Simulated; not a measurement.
**ZnSiP2: pressure series**

The parent structure is ZnSiP₂ in the chalcopyrite structure (space group I-42d, No. 122; a = 5.378 Å, c = 10.466 Å).

Cell and atoms are relaxed at each pressure.

Method: r2SCAN, PAW, cutoff 500 eV, no spin-orbit coupling.

```csv
pressure (GPa),volume per atom (Å³/atom)
-2,19.344
-1,19.122
0,18.916
1.8,18.567
4.2,18.156
9,17.450
18,16.420
30,?
45,14.450
```

Question: Fit the third-order Birch–Murnaghan form P(V) = (3B₀/2)[(V₀/V)^(7/3) − (V₀/V)^(5/3)]·[1 + (3/4)(B₀′ − 4)((V₀/V)^(2/3) − 1)] (squares taken in P) to the rows shown and predict the withheld row.

Answer: Least squares on the printed values gives V₀ = 18.915 Å³/atom, B₀ = 94.1 GPa, B₀′ = 4.2; this predicts 15.398 Å³/atom, and the run gives 15.402 Å³/atom, 0.004 higher.

Load acts through the strain it causes; cell and atoms are relaxed under it. Stability against distortions was not tested. Competing high-pressure phases were not computed.
